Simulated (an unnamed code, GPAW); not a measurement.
An unnamed-code input for a self-consistent single point of Ti3Si (a hypothetical cubic phase, Fm-3m, 4 atoms in the cell; the known compound is tetragonal) (DFT, PBEsol, plane waves, PAW files made with PBE):

Unnamed-code input:
```yaml
crystal:
  lattice:
    - [0.00000000, 3.14926000, 3.14926000]
    - [3.14926000, 0.00000000, 3.14926000]
    - [3.14926000, 3.14926000, 0.00000000]
  atoms:
    - { symbol: Ti, position: [0.75000000, 0.75000000, 0.75000000] }
    - { symbol: Ti, position: [0.25000000, 0.25000000, 0.25000000] }
    - { symbol: Ti, position: [0.00000000, 0.00000000, 0.00000000], spin: 1.0 }
    - { symbol: Si, position: [0.50000000, 0.50000000, 0.50000000] }
basis:
  ecutwfc: 420.0
kpoints:
  mp_grid:
    grid: [7, 7, 7]
hamiltonian:
  xc: pbesol
  pseudopotentials:
    paw: { folder: ./paw }
    kind: paw
magnetization:
  spin_polarized: true
scf:
  occupations:
    method: fermi_dirac
    width: 0.05
output:
  forces: true
  eigenvalues: true
  stress: true
```

### Question
Translate this input to GPAW.

### Answer
This is the input that was run; spellings and numerical settings could be chosen otherwise.

```python
from ase import Atoms
from ase.units import GPa
from gpaw import GPAW, PW, FermiDirac

atoms = Atoms(['Ti', 'Ti', 'Ti', 'Si'],
              cell=[[0.000000, 3.149260, 3.149260],
                    [3.149260, 0.000000, 3.149260],
                    [3.149260, 3.149260, 0.000000]],
              scaled_positions=[[0.750000, 0.750000, 0.750000],
                                [0.250000, 0.250000, 0.250000],
                                [0.000000, 0.000000, 0.000000],
                                [0.500000, 0.500000, 0.500000]],
              pbc=True)

atoms.set_initial_magnetic_moments([0.0, 0.0, 1.0, 0.0])

calc = GPAW(spinpol=True,
            mode=PW(800),
            xc='PBEsol',
            kpts=(7, 7, 7),
            occupations=FermiDirac(0.05),
            nbands=-8,
            convergence={'density': 1e-05, 'energy': 1e-05},
            symmetry={'symmorphic': False, 'tolerance': 0.0005},
            maxiter=100,
            txt='-')

atoms.calc = calc

energy = atoms.get_potential_energy()
print('Energy (eV):', round(energy, 6))
forces = atoms.get_forces()
print('Forces (eV/Ang):')
print(forces.round(5))
stress = atoms.get_stress()
print('Stress (GPa, Voigt):', (stress / GPa).round(4))
```

Basis settings and potentials, where a program has them, do not carry over. This input uses DFT PBEsol, plane waves, GPAW PAW datasets PBEsol (made by gpaw-setup). Both were run: pressure -5.26 GPa in the unnamed code and -4.93 in GPAW; size of the net moment 0.35 μB/atom in the unnamed code and 0.36 in GPAW. The unnamed code's pressure is the one without its finite-basis correction.

On the unnamed code: the starting cell comes from a database of computed structures (which also holds hypothetical and non-ambient phases and stackings), without a prior relaxation at this level. Its lattice was rescaled by a random factor within 2.5 % of one. For this run, on top of that: lattice scaled by 0.98. Only one of the three Ti atoms was given a starting moment, and all three ended with parallel moments; this run did not test antiparallel orders. With a pressure of about -5 GPa the cell is away from its equilibrium volume at this level.

On GPAW: the starting cell comes from a database of computed structures (which also holds hypothetical and non-ambient phases and stackings), without a prior relaxation at this level. Its lattice was rescaled by a random factor within 2.5 % of one. For this run, on top of that: lattice scaled by 0.98. The starting moments were the same, and the three Ti moments again ended parallel; this run did not test antiparallel orders. With a pressure of about -5 GPa the cell is away from its equilibrium volume at this level.
